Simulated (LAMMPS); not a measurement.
MD from the melt across the composition of Ag (fcc) with a share x of Ag sites Pd; each row has its own temperature.

Level of theory: classical MD, pair style eam, the elements' _u3.eam files (universal-3 set of Foiles, Baskes and Daw) (LAMMPS).

```
x                     volume   state                  enthalpy  self-diffusion coefficient of Ag (not corrected for cell size)  T (K)
----  ----------------------  ------  ------------------------  --------------------------------------------------------------  -----
0.25  20.519 ± 0.007 Å³/atom  liquid  -2.4392 ± 0.0005 eV/atom                                       (8.2 ± 0.2) × 10^-5 cm²/s   1940
0.5   19.148 ± 0.005 Å³/atom  liquid  -2.6790 ± 0.0003 eV/atom                                       (8.5 ± 0.2) × 10^-5 cm²/s   2140
0.75  18.086 ± 0.005 Å³/atom  liquid  -2.8731 ± 0.0007 eV/atom                                       (8.9 ± 0.3) × 10^-5 cm²/s   2350
```

Caution: a run this short can hold a crystal over, or a liquid under, the potential's own melting point, which these runs don't give.

States go by the mean squared displacement: a species diffuses where it passes 1.5 Å², still rises and gives D over 1e-6 cm²/s; a crystal has left its structure where atoms lie 0.35 Å off their sites on average or a cubic box changes its shape by 3 %, or the axial ratios of another lie 8 % off the starting cell's, which the potential's own relaxation can also do.

Errors of D are the spread over four groups of atoms in one short run; a floor of about 5 %, a picked value, is safer.

Uncertainties are statistical and leave out the potential's own error.
